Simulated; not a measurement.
## Thickness series in ZnS

Start from ZnS in the zinc blende structure (space group F-43m, No. 216).

```
CELL_PARAMETERS angstrom
      0.00000     2.69456     2.69456
      2.69456     0.00000     2.69456
      2.69456     2.69456     0.00000
ATOMIC_POSITIONS crystal
  S  0.75000 0.75000 0.75000
  Zn 0.00000 0.00000 0.00000
```

Cartesian axes are those of the cell as printed.

Free-standing slabs (2 atom(s) a layer) normal to [110] with 15 Å of vacuum; in-plane cell held at bulk.

Level of theory: r2SCAN, PAW, 500 eV (no spin-orbit coupling).

Notes on the quantities. excess energy per area of both faces: slab less bulk energy over the cell's area: twice a surface energy.

| variant | gap character | excess energy per area of both faces | thickness between the outermost nuclei | band gap |
|---|---|---|---|---|
| base | – | – | – | 2.70 eV |
| 1 layer | indirect, U → Γ | – | – | 2.86 eV |
| 2 layers | direct at Γ | 0.89 J/m² | 2.17 Å | 3.33 eV |
| 3 layers | indirect, Γ → X | 1.18 J/m² | 4.03 Å | 2.86 eV |
| 4 layers | direct at Γ | 1.08 J/m² | 6.00 Å | 3.01 eV |
| 5 layers | direct at Γ | 1.11 J/m² | 7.86 Å | 2.94 eV |
| 6 layers | direct at Γ | 1.10 J/m² | 9.79 Å | 2.91 eV |
| 7 layers | direct at Γ | 1.10 J/m² | 11.68 Å | 2.88 eV |

The excess energy carries the mismatch between the slab's and the bulk's meshes. Whether these cells are dynamically stable was not tested. Labels are those of the standard path for the cell's own space group.
